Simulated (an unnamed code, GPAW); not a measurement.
An unnamed-code input for a self-consistent single point of InN (P1, 4 atoms in the cell) (DFT, PBE, plane waves, default PAW files):

Unnamed-code input:
```yaml
crystal:
  lattice:
    - [3.558786, 0.000000, 0.000000]
    - [-1.779393, 3.081999, 0.000000]
    - [0.000000, 0.000000, 5.745745]
  atoms:
    - { symbol: In, position: [0.708981, 0.352884, 0.506179] }
    - { symbol: In, position: [0.318056, 0.652015, 0.005510] }
    - { symbol: N, position: [0.648304, 0.317721, 0.863262] }
    - { symbol: N, position: [0.324659, 0.677380, 0.385049] }
kpoints:
  mp_grid:
    grid: [7, 7, 4]
hamiltonian:
  xc: pbe
  pseudopotentials:
    kind: paw
scf:
  occupations:
    method: fermi_dirac
    width: 0.1
output:
  forces: true
  eigenvalues: true
  stress: true
```

Give the GPAW input for the same structure, mesh, smearing and functional.

This is the input that was run; spellings and numerical settings could be chosen otherwise.

```python
from ase import Atoms
from ase.units import GPa
from gpaw import GPAW, PW, FermiDirac

atoms = Atoms(['In', 'In', 'N', 'N'],
              cell=[[3.558786, 0.000000, 0.000000],
                    [-1.779393, 3.081999, 0.000000],
                    [0.000000, 0.000000, 5.745745]],
              scaled_positions=[[0.708981, 0.352884, 0.506179],
                                [0.318056, 0.652015, 0.005510],
                                [0.648304, 0.317721, 0.863262],
                                [0.324659, 0.677380, 0.385049]],
              pbc=True)

calc = GPAW(mode=PW(950),
            xc='PBE',
            kpts={'size': (7, 7, 4), 'gamma': True},
            occupations=FermiDirac(0.1),
            nbands=-12,
            convergence={'density': 1e-05, 'energy': 1e-05},
            symmetry={'symmorphic': False, 'tolerance': 0.0005},
            maxiter=100)

atoms.calc = calc

energy = atoms.get_potential_energy()
print('Energy (eV):', round(energy, 6))
forces = atoms.get_forces()
print('Forces (eV/Ang):')
print(forces.round(5))
stress = atoms.get_stress()
print('Stress (GPa, Voigt):', (stress / GPa).round(4))
```

Basis, cutoffs, solver keys and any potentials are the target program's own. This input uses DFT PBE, plane waves, GPAW PAW datasets PBE (gpaw-data 1.0.1).

The starting cell comes from a database of computed structures (which also holds hypothetical and non-ambient phases and stackings), without a prior relaxation at this level. Its lattice was rescaled by a random factor within 2.5 % of one. For this run, on top of that: atoms moved at random.
